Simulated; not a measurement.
AlB2-type AlB₂

Method: PBE0 (plane waves, PAW).

Numerical settings: plane-wave cutoff 460 eV, 12×12×8 k mesh (along the axes of the cell as run), Fermi–Dirac smearing 0.05 eV, scalar-relativistic PAW data made under PBE.

Cell: relaxed at this level.

* **equilibrium lattice constant a**: 2.992 Å
* **lattice parameter c**: 3.269 Å

Measured, for comparison: lattice constant a 3.006 Å, lattice parameter c 3.255 Å (300 K, not corrected to a static lattice, Al-deficient sample, Al0.89B2; as tabulated in Loa et al. (2002), arXiv:cond-mat/0206051). Computed (rounded) less measured: lattice constant a -0.5 %, lattice parameter c +0.4 %. A static lattice is as a rule a little smaller and stiffer than an uncorrected measurement, which narrows the difference in the lattice constant a and would widen misses of the other sign.

The result took about 16 core-minutes (a rough figure).
